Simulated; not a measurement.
rock salt MgO, (001) cell, strained to MgO -2.0% (held in plane at the lattice of MgO strained by -2 %): strain -2.00 and -2.00 % in plane, +1.44 % along the normal after relaxing.

```xyz
4
Lattice="2.9476 0.0000 0.0000 0.0000 2.9476 0.0000 0.0000 0.0000 4.3148" Properties=species:S:1:pos:R:3 pbc="T T T"
Mg     0.0000     0.0000     0.0000
O      1.4738     1.4738     0.0000
Mg     1.4738     1.4738     2.1574
O      0.0000     0.0000     2.1574
```

Levels used, each named beside its values: PBE (plane waves to 420 eV, PAW); r2SCAN (plane waves to 500 eV, PAW); HSE06 (plane waves to 420 eV, PAW). Geometries and values that name no level are of the first. No spin–orbit coupling; PBE gaps are too small against experiment. Its k-point mesh 11×11×7, Fermi–Dirac width 0.01 eV. HSE06 ran on meshes of its own (7×7×5); its edges and gaps are taken over the mesh and over extra points off it, mostly where PBE has its edges.

All levels ran on one geometry.

| level | mesh | gap (eV) | valence edge over the mean potential (eV) | conduction edge (eV) |
|---|---|---|---|---|
| PBE | 11×11×7 | 4.66 | 5.16 | 9.82 |
| r2SCAN | 11×11×7 | 5.54 | 4.75 | 10.29 |
| HSE06 | 7×7×5 | ? | ? | ? |

Problem. Complete the blanks.

Solution. 
- HSE06, gap (eV): 6.38
- HSE06, valence edge over the mean potential (eV): 3.93
- HSE06, conduction edge (eV): 10.31
